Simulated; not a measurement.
Substrate model: C(100) 2x1 dimer surface, 2 rows of 3 dimers, 6 layers, bottom layer H-capped and fixed, every top atom capped by H; cell 10.1 x 7.5 Å; H removed to leave two neighbouring bare sites; about 4 Å thick over the host's atoms, 24 atoms held. Computed with PBE-D3(BJ) (plane waves to 420 eV, PAW). Sampling: 1x2x1 k points. The slab states were run without spin polarisation. Results hold for this slab, coverage and mesh. Energies are static: no zero-point or thermal part. Each state was relaxed from one prepared geometry.

One H2 a cell is brought to C(100)-2x1:H with two neighbouring bare sites. Relaxed result near the molecule:

```
atom   x (Å)  y (Å)  z (Å)
-----  -----  -----  -----
H(62)  8.160  0.616  7.381
H(63)  5.672  0.616  7.381
H(a0)  6.708  1.869  9.951
H(a1)  6.736  2.198  9.274
```

**Question.** What is the adsorption energy against the free H2 and the slab before, and how much of it is dispersion?

**Answer.** -0.06 eV (negative: bound); the D3 term gives -0.05 eV of it. Its closest contacts to the rest of the cell: H(a1)...H(63) 2.69 Å, H(a1)...H(62) 2.85 Å, H(a0)...H(63) 3.04 Å.
